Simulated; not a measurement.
## PbTe: point defects

The parent structure is an 8-atom supercell of PbTe in the rock salt structure (space group Fm-3m, No. 225; a = 6.569 Å) at its relaxed geometry.

One neutral defect a cell, atoms relaxed at fixed cell.

Calculations: PBE, PAW, 420 eV (spin-orbit coupling left out), earlier PAW set.

```csv
change,pressure,largest displacement of a host atom from its site in the perfect cell
perfect supercell,0.0 GPa,–
"Fe on a Te site, symmetric start",-1.9 GPa,0.00 Å
Te on a Pb site (antisite),-0.4 GPa,?
"Pb on a Te site (antisite), symmetric start",-0.2 GPa,0.00 Å
Li interstitial (started 2.57 Å from the nearest host atom),?,?
```

What belongs in the blanks?


- Te on a Pb site (antisite), largest displacement of a host atom from its site in the perfect cell: 0.02 Å (no more than the random shake given to the starting atoms, so in effect the host atoms stay on their sites)
- Li interstitial (started 2.57 Å from the nearest host atom), pressure: 2.0 GPa
- Li interstitial (started 2.57 Å from the nearest host atom), largest displacement of a host atom from its site in the perfect cell: 0.27 Å

The magnetic state is the one reached from the starting moments; the real material's order can differ, and small cells can't hold many antiferromagnetic ones. In so small a cell the defect repeats every few ångströms: this is an ordered compound, not a dilute defect. A case with no gap was solved on a k-mesh chosen for an insulator, which is coarse for it. Defects with a symmetric start kept the site's symmetry, which in this cell fixes every atom in place: their 0.00 Å is imposed, not a result, and they may sit on a saddle; the others started slightly shaken. Starting moments died away, wholly or in part, for Pb on a Te site (antisite) and Li interstitial (started 2.57 Å from the nearest host atom); another magnetic solution may exist.
